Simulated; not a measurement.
The reference is a 24-atom supercell of TiB2 (space group P6/mmm, No. 191; a = 3.017 Å, c = 3.185 Å) at its relaxed geometry.

Calculations: PBEsol, no spin-orbit coupling.

One neutral defect a cell, atoms relaxed at fixed cell.

One change was made to it. Results:

The largest displacement of a host atom from its site in the perfect cell amounts to 0.06 Å; the pressure goes from zero to 10.3 GPa.

Question: Name the change that was made.
A. Ca on a Ti site
B. H interstitial (started 1.59 Å from the nearest host atom)
C. B on a Ti site (antisite)
D. B vacancy

Answer: A, Ca on a Ti site. For comparison, the pressure in the other runs: B on a Ti site (antisite) gives -1.0 GPa; H interstitial (started 1.59 Å from the nearest host atom) gives 3.7 GPa; B vacancy gives -0.6 GPa.

In so small a cell the defect repeats every few ångströms: this is an ordered compound, not a dilute defect. The mesh was chosen for an insulator and is coarse for the gapless case. The final runs are not spin-polarised.
